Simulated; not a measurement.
The reference is ZnS in the zinc blende structure (space group F-43m, No. 216; a = 5.443 Å).

(Cell as relaxed with PBE.)

Levels (PAW): PBE (420 eV, scalar-relativistic without spin-orbit coupling); PBEsol (420 eV, spin-orbit coupling left out).

Each level relaxes its own structure.

```tsv
base	PBE	PBEsol
volume per atom	20.16 Å³	19.21 Å³
lattice parameter a	544.3 pm	535.7 pm
band gap	2.02 eV	2.09 eV
```

It is then changed as follows: holes 5.0×10^21 cm⁻³, on a uniform background at fixed cell.

```csv
quantity,PBE,PBEsol
gap character,direct at Γ,direct at Γ
shift of the gap caused by the change,+0.15 eV,+0.14 eV
```

The two agree on the gap character. Neither level is exact; PBEsol is the comparison here, not a measurement.

Carriers are added with a uniform compensating background; total energy and stress of such cells depend on the potential's zero and are not compared; many-body gap narrowing is missing at this level. No phonon test of stability was made.
